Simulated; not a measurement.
**TaN: element substitutions**

The parent structure is TaN in the rock salt structure (space group Fm-3m, No. 225).

Space group Fm-3m (No. 225); a = b = c = 4.3756 Å, α = β = γ = 90.00°

| atom | site | symmetry | x | y | z |
|---|---|---|---|---|---|
| N | 4a | m-3m | 0.0000 | 0.0000 | 0.0000 |
| Ta | 4b | m-3m | 0.5000 | 0.5000 | 0.5000 |
(The calculation used a cell of 2 atoms; values per cell refer to that cell.)

Each row replaces one element on all its sites; cell and atoms are relaxed.

Levels (PAW): PBEsol (420 eV, scalar-relativistic without spin-orbit coupling); r2SCAN (500 eV, scalar-relativistic without spin-orbit coupling).

Pressures by level, all at the geometries relaxed with PBEsol:

```tsv
case	PBEsol	r2SCAN
base	0.0 GPa	5.1 GPa
Ta → W	0.0 GPa	[?]
Ta → Nb	0.0 GPa	[?]
```

Some entries are withheld; estimate them.


- Ta → W, r2SCAN: 5.9 GPa
- Ta → Nb, r2SCAN: 7.2 GPa

Single points use the geometry relaxed with PBEsol. Their cutoffs differ, which shifts pressures a little. No phonon test of stability was made. The final runs are not spin-polarised. An odd electron count without spin: WN. This is not the structure that TaN has at room temperature and ambient pressure.
